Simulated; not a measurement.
## TiC: biaxial strain −2.80 %, plane normal [110]

Consider TiC in the rock salt structure (space group Fm-3m, No. 225; a = 4.293 Å; relaxed with 0.1 eV smearing). Axes: x, y, z lie along the cube axes.

Now apply this change: compressive biaxial strain of 2.80 % in the plane normal to [110], as in epitaxy on a mismatched substrate; the out-of-plane cell vector and the atoms relax.

Calculations: PBEsol/PAW, spin-orbit coupling left out. k-mesh 23×23×23 (Γ-centred); smearing 0.1 eV (Fermi–Dirac).

The volume per atom decreases by 0.39 Å³, from 9.89 Å³ to 9.50 Å³ and the space group changes from Fm-3m (No. 225) to Immm (No. 71). The shortest interatomic distance falls by 0.060 Å, from 2.147 Å to 2.087 Å and the energy rises by 30 meV/atom. The pressure goes from zero to 12.0 GPa and the band gap remains zero. The out-of-plane strain amounts to +1.64 % and the ratio −ε⊥/ε∥ comes out as 0.59. The mean in-plane stress (compression positive) amounts to +18.0 GPa.

Relaxations can't break the symmetry they start with, and stability was not tested. Run without spin polarisation: TiC.
